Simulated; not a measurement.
```xyz
66
Lattice="5.3644 -0.0001 -0.0152 -2.6821 4.6457 0.0347 -0.3159 0.8255 30.5421" Properties=species:S:1:pos:R:3 pbc="T T T"
C      4.1881     1.6947     0.8800
C      1.4911     4.7844     1.1206
C      0.0656     0.8416     1.0732
C      2.8493     3.9027     3.4003
C      2.7847     0.8652     3.3433
C      0.1505     2.4316     3.3601
C      4.6201     0.8303     5.8547
C      1.9325     2.3791     5.9107
C     -0.7401     3.9296     5.9254
C      3.7296     2.3626     8.4189
C      1.0511     3.9164     8.4401
C      1.0525     0.8145     8.4199
C      2.8450     3.9056    10.9582
C      2.8535     0.8002    10.9717
C      0.1569     2.3423    10.9349
C      4.6593     0.7825    13.5405
C      1.9443     2.3590    13.4278
C     -0.7318     3.8657    13.4848
Si     3.7356     2.3748     2.6853
Si     1.0656     3.9973     2.7810
Si     0.9728     0.8431     2.7387
Si     2.8433     3.9108     5.2806
Si     2.8127     0.8414     5.2513
Si     0.1522     2.3974     5.2661
Si     4.6252     0.8202     7.7686
Si     1.9398     2.3677     7.7990
Si    -0.7371     3.9168     7.8154
Si     3.7311     2.3508    10.3164
Si     1.0568     3.9078    10.3366
Si     1.0619     0.8011    10.3161
Si     2.8540     3.8974    12.8556
Si     2.8561     0.7862    12.8919
Si     0.1588     2.3441    12.8124
Si     5.1267     1.1468    15.3774
Si     1.6908     2.4685    15.2808
Si    -0.6808     3.6585    15.3868
O      2.1345     5.2441    16.9413
O      4.2220     3.0647    18.5666
O      1.4547     3.8196    18.8593
O      2.4055     1.5746    17.7040
O      0.0216     5.3386    20.2155
O      1.3234     2.9665    21.5301
O     -1.3728     3.6695    21.4571
O      0.0105     1.4121    20.0759
O      2.6712     5.2678    22.8796
O      4.0386     2.9289    24.2288
O      1.3515     3.6378    24.2534
O      2.6599     1.3296    22.8730
O     -0.0183     5.2392    25.6113
O      1.3719     2.9312    26.9581
O     -1.3075     3.6357    27.0562
O     -0.0345     1.2967    25.6552
O      2.8534     5.2818    28.5019
O      3.6645     2.9370    30.0968
O      1.1544     3.7197    29.5191
O      2.7431     1.3526    28.2822
Ti     2.7115     3.3648    17.5276
Ti     3.8552     1.0887    18.7501
Ti     0.0496     3.3342    20.2072
Ti     1.2821     0.9843    21.4988
Ti     2.6910     3.2816    22.9433
Ti     4.0036     0.9466    24.2294
Ti    -0.0090     3.2668    25.7089
Ti     1.3571     0.9344    26.9509
Ti     2.6008     3.2813    28.4837
Ti     4.0382     0.8702    29.5385
```

The first 36 atoms are the substrate (SiC-3C), the rest the film (TiO2-ana).

Method: PBE (plane waves to 420 eV, PAW). Relaxed without spin polarisation or spin–orbit coupling. Its k-point mesh 5×5×1, Fermi–Dirac width 0.05 eV.

Question: Describe the bonding at the interfaces.

Answer: A periodic stack without vacuum, anatase TiO2 (1 1 0) on 3C silicon carbide (1 1 1) (film strained to the substrate, faces as cut): substrate slab C18Si18, film O20Ti10, surface cells [[1, -2], [1, 1]] and [[0, -1], [1, 1]], film strained by -4.2 and -0.1 %, faces C/Si and OTi/OTi as cut (like faces can put a slab off its formula).
```
Property                                                                                                           Value
--------------------------------------------------------------------------------  --------------------------------------
interface area                                                                                                   24.9 Å²
period                                                                                                           30.54 Å
gaps between the outermost planes at the two interfaces                                                  1.53 and 1.33 Å
C–Ti contacts across the interfaces within 1.22 times the sum of covalent radii                           3, mean 2.36 Å
Si–Ti contacts across the interfaces within 1.22 times the sum of covalent radii                          3, mean 2.93 Å
C–O contacts across the interfaces within 1.22 times the sum of covalent radii                            1, mean 1.40 Å
O–Si contacts across the interfaces within 1.22 times the sum of covalent radii                           1, mean 1.65 Å
two interfaces                                                                    unlike (C face and Si face of the SiC)
spin-polarised check at this geometry                                                    keeps a moment, energy -0.04 eV
```
